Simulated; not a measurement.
Input:

```
CaO
1.0
   -0.04822     2.38090     2.38090
    2.38090    -0.04822     2.38090
    2.38090     2.38090    -0.04822
Ca O
1 1
Cartesian
  0.00000   0.00000   0.00000
  2.35678   2.35678   2.35678
```

These are r2SCAN, rigid bands (plane waves, PAW, scalar-relativistic) values and carry that method's errors. Condition of this run: biaxial stress in (111) of -4.4 GPa (compression positive) (the target of the relaxation). How the cell was made: cell and atoms relaxed with PBEsol, then loaded as said.

### Question
What conductivity effective mass do dilute electrons have at 300 K?

### Answer
0.58 mₑ.

### Question
Predict the hole conductivity mass (n e² τ/σ) at 300 K from the diagonal elements of σ along the Cartesian axes, and say whether it is isotropic.

### Answer
1.45 mₑ, the same for x, y and z. It is not isotropic, though: σ has sizeable positive off-diagonal elements, so holes are lighter along [111] than in the (111) plane.

### Question
And the band gap?

### Answer
4.13 eV at this level; semilocal functionals usually fall short of the measured gap.

Rigid bands, one relaxation time for all states, no polarons. Spin-orbit coupling is left out; where it splits the top of the valence band it changes the hole mass and lowers the gap by about a third of the splitting. Geometry: cell and atoms relaxed with PBEsol.
